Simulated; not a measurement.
The reference is TiO2 in the anatase structure (space group I4_1/amd, No. 141).

```yaml
crystal:
  lattice:
    - [-1.88489, 1.88489, 4.77584]
    - [1.88489, -1.88489, 4.77584]
    - [1.88489, 1.88489, -4.77584]
  atoms:
    - { symbol: Ti, position: [0.75000, 0.25000, 0.50000] }
    - { symbol: Ti, position: [0.00000, 0.00000, 0.00000] }
    - { symbol: O, position: [0.54247, 0.04247, 0.50000] }
    - { symbol: O, position: [0.79247, 0.79247, 0.00000] }
    - { symbol: O, position: [0.20753, 0.20753, 0.00000] }
    - { symbol: O, position: [0.95753, 0.45753, 0.50000] }
```

Cartesian axes are those of the cell as printed.

Computed with Kohn–Sham DFT with the PBEsol functional, run with PAW and 420 eV plane waves, spin-orbit coupling left out.

It is then changed as follows: the cell is scaled by 0.9880 in all directions; the atoms relax in the strained cell.

Predict the stress tensor and what it implies for the stiffness.

Stress of the strained cell less that of the base (GPa, compression positive):
```
   8.73    0.00    0.00
   0.00    8.73    0.00
   0.00    0.00    6.37
```

Then B = −ΔP/(ΔV/V₀) with ΔV/V₀ = -0.0356 gives secant stiffness values (nonlinear terms included at this strain): B (at held cell shape, above the free-shape value) ≈ 223 GPa.

As a check, the harmonic strain energy −½ V₀ Δσ:ε is 10 meV/atom; the computed energy rise is 9.6 meV/atom.

No phonon test of stability was made. All final runs are without spin polarisation.
